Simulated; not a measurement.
The reference is K2S in the anti-fluorite structure (space group Fm-3m, No. 225).

```yaml
crystal:
  lattice:
    - [0.00000, 3.73098, 3.73098]
    - [3.73098, 0.00000, 3.73098]
    - [3.73098, 3.73098, 0.00000]
  atoms:
    - { symbol: K, position: [0.25000, 0.25000, 0.25000] }
    - { symbol: K, position: [0.75000, 0.75000, 0.75000] }
    - { symbol: S, position: [0.00000, 0.00000, 0.00000] }
```

Cartesian axes are those of the cell as printed.

Method: PBE (PAW, without spin-orbit coupling).

One thing is altered: a pure shear with ε_xy = ε_yx = 0.0200, atoms relaxed at fixed cell.

Question: Predict the stress tensor and what it implies for the stiffness.

Answer: Stress of the strained cell less that of the base (GPa, compression positive):
```
   0.01   -0.34    0.00
  -0.34    0.01    0.00
   0.00    0.00    0.02
```

Then −Δσ/γ with γ = 2ε = 0.0400 gives secant stiffness values (nonlinear terms included at this strain): C66 ≈ 8.5 GPa.

Stability against distortions was not tested.
